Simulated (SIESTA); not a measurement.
A relaxation of cell and atoms of CsCdCl3 (Pm-3m, 5 atoms in the cell) with SIESTA. This is the ideal cubic perovskite, not the hexagonal phase found at ambient conditions. Symmetry makes the forces vanish, so only the lattice constant relaxes and tilts of the octahedra aren't tested.

Method of the run: LDA PW92, numerical atomic orbitals TZP, PseudoDojo LDA standard norm-conserving potentials (rewritten from UPF to PSML) (SIESTA).

```
CELL_PARAMETERS angstrom
      5.32020     0.00000     0.00000
      0.00000     5.32020     0.00000
      0.00000     0.00000     5.32020
ATOMIC_POSITIONS crystal
  Cs 0.00000 0.00000 0.00000
  Cd 0.50000 0.50000 0.50000
  Cl 0.00000 0.50000 0.50000
  Cl 0.50000 0.00000 0.50000
  Cl 0.50000 0.50000 0.00000
```

Reference input (self-consistent single point, DFT, LDA PW92, numerical atomic orbitals TZP, PseudoDojo LDA standard norm-conserving potentials (rewritten from UPF to PSML)): XC.functional = LDA; XC.authors = PW92; potentials = PseudoDojo LDA standard; PAO.BasisSize = TZP; PAO.EnergyShift = 0.01 Ry; MeshCutoff = 400 Ry; kgrid.MonkhorstPack = 5 5 5; OccupationFunction = FD; ElectronicTemperature = 10 K; MaxSCFIterations = 150; SCF.Mixer.Method = Pulay; SCF.Mixer.Weight = 0.25. This run's input differs from it in these lines:

```diff
@@ -45,2 +45,7 @@
 Diag.ParallelOverK           true
+MD.TypeOfRun                 CG
+MD.Steps                     40
+MD.MaxForceTol               0.02 eV/Ang
+MD.VariableCell              true
+MD.MaxStressTol              0.05 GPa
 WriteForces                  true
```

Log, with long lists cut:

```
        iscf     Eharris(eV)        E_KS(eV)     FreeEng(eV)     dDmax    Ef(eV) dHmax(eV)
   scf:    1    -6745.481161    -6746.443003    -6746.443003  1.530787 -4.494204 14.179555
   scf:    2    -6751.048757    -6749.059837    -6749.059837  0.406141 -5.767218  6.056458
   scf:    3    -6749.861137    -6749.589789    -6749.589789  0.251895 -6.328876  0.516487
   scf:    4    -6749.605280    -6749.602333    -6749.602333  0.113561 -5.285362  0.701267
   scf:    5    -6749.611780    -6749.607565    -6749.607565  0.019779 -5.921981  0.310483
   scf:    6    -6749.607664    -6749.608504    -6749.608504  0.023149 -6.528958  0.180325
   scf:    7    -6749.609214    -6749.608905    -6749.608905  0.005330 -6.571600  0.069366
   scf:    8    -6749.609002    -6749.608973    -6749.608973  0.003516 -6.600012  0.004590
   scf:    9    -6749.608973    -6749.608973    -6749.608973  0.000232 -6.598288  0.000217
mix: Pulay -- inversion failed, > SVD [rank/size] 4 / 7
   scf:   10    -6749.608973    -6749.608973    -6749.608973  0.000011 -6.598209  0.000014
SCF Convergence by DM+H criterion
max |DM_out - DM_in|         :     0.0000111729
max |H_out - H_in|      (eV) :     0.0000143809
SCF cycle converged after 10 iterations

Using DM_out to compute the final energy and forces

siesta: E_KS(eV) =            -6749.6090

siesta: E_KS - E_eggbox =     -6749.6090

siesta: Atomic forces (eV/Ang):
     1   -0.000000   -0.000000   -0.000000
     2    0.000000    0.000000    0.000000
     3   -0.000000    0.000000    0.000000
     4    0.000000   -0.000000    0.000000
     5    0.000000    0.000000    0.000000
   Tot    0.000000    0.000000    0.000000
   Max    0.000000
   Res    0.000000    sqrt( Sum f_i^2 / 3N )
   Max    0.000000    constrained

Stress tensor Voigt[x,y,z,yz,xz,xy] (kbar):       53.55       53.55       53.55        0.00        0.00        0.00
   [... lines left out ...]
siesta: Pressure (static):        -53.55026776  kBar
siesta: Pressure (total):        -53.55026776  kBar
No target stress found, assuming hydrostatic MD.TargetPressure.
Target stress (kBar)
outcell: Cell volume (Ang**3)        :    129.7661
        iscf     Eharris(eV)        E_KS(eV)     FreeEng(eV)     dDmax    Ef(eV) dHmax(eV)
siesta: Pressure (static):         -0.26069172  kBar
siesta: Pressure (total):         -0.26069172  kBar
outcell: Cell volume (Ang**3)        :    129.7661
siesta: FreeEng =     -6750.017042
   [... lines left out ...]
             -0.161   0.177   0.610   0.177   0.005   0.012   0.024   0.012

              0.004

mulliken: Qtot =       50.000

Mulliken Atomic Populations:
Atom #   charge [q] valence [e]  Species
     1    -0.067126    9.067126  Cs
     2     0.076366   19.923634  Cd
     3    -0.003080    7.003080  Cl
     4    -0.003080    7.003080  Cl
     5    -0.003080    7.003080  Cl
 Total    -0.000000
```

The run converged. 

Summary of the result:
```
Item                                                                                 Value
------------------------------------------------  ----------------------------------------
Free energy E − TS                                                           -6750.0170 eV
Top of the valence band (on the code's own zero)                                  -6.45 eV
Gap on the k-point mesh                                                            1.95 eV
Pressure                                                                         -0.03 GPa
Final cell                                        a = b = c = 5.0628 Å, α = β = γ = 90.00°
Final volume per atom                                                             25.95 Å³
Relaxation steps                                                                         5
```

The starting cell comes from a database of computed structures (which also holds hypothetical and non-ambient phases and stackings), without a prior relaxation at this level. Its lattice was rescaled by a random factor within 2.5 % of one. Values carry the incompleteness of an atom-centred basis. The Mulliken charges near zero are an artefact of dividing up diffuse, overlapping orbitals and don't mean that the atoms are neutral: the compound is an ionic chloride. The basis of the alkali or alkaline-earth atoms may lack their empty d shell, which can raise the gap.

Cost on one core of a shared machine: roughly 3 min.
